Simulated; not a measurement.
```
CELL_PARAMETERS angstrom
      0.00399     6.44566     6.44809
      6.45208     0.00000     6.45208
      6.44809     6.44566     0.00399
ATOMIC_POSITIONS crystal
  Cd 0.00731 0.97498 0.00731
  Cd 0.00070 0.99930 0.50070
  Cd 0.00731 0.51040 0.00731
  Cd 0.98564 0.51436 0.48564
  Cd 0.50070 0.99930 0.00070
  Cd 0.50731 0.97498 0.50731
  Cd 0.48564 0.51436 0.98564
  Cd 0.50731 0.51040 0.50731
  Te 0.12250 0.12750 0.12250
  Te 0.12525 0.12761 0.62525
  S  0.12604 0.62396 0.12604
  Te 0.12525 0.62190 0.62525
  Te 0.62525 0.12761 0.12525
  Te 0.62250 0.12750 0.62250
  Te 0.62525 0.62190 0.12525
  S  0.62604 0.62396 0.62604
```

The mixing enthalpy is taken against the end members in the zinc blende type (which need not be the stable form of CdS), relaxed in the same cell and mesh.

All values below come from PBE (plane waves to 420 eV, PAW). Spin–orbit coupling is left out; with elements this heavy it can move edges by tenths of an eV. Its k-point mesh 4×4×4, Fermi–Dirac width 0.01 eV.

**Question.** Give the composition and order of this alloy cell, and its volume, bond lengths, mixing enthalpy and gap.

**Answer.** A 16-atom cell of Cd(Te,S) started in the zinc blende structure, site fractions Te 0.750, S 0.250, short-range order -0.11 among the nearest mixed sites of the first mixed sublattice (0 is random, a negative value favours unlike neighbours), space group Amm2 at the end, an ordered arrangement that its symmetry holds.
volume per atom: 33.50 Å³
Cd–Te bonds (within 1.22 times the sum of covalent radii): 2.845 Å on average, from 2.811 to 2.885 (24)
Cd–S bonds (within 1.22 times the sum of covalent radii): 2.648 Å on average, from 2.614 to 2.681 (8)
mixing enthalpy per site of the mixed sublattice: 65 meV
departure of the mean lattice parameter from Vegard's line: under 0.15 %, inside the noise of the relaxations
PBE gap over the mesh and listed points off it: 0.23 eV
gap bowing from this cell (PBE): 2.5 eV
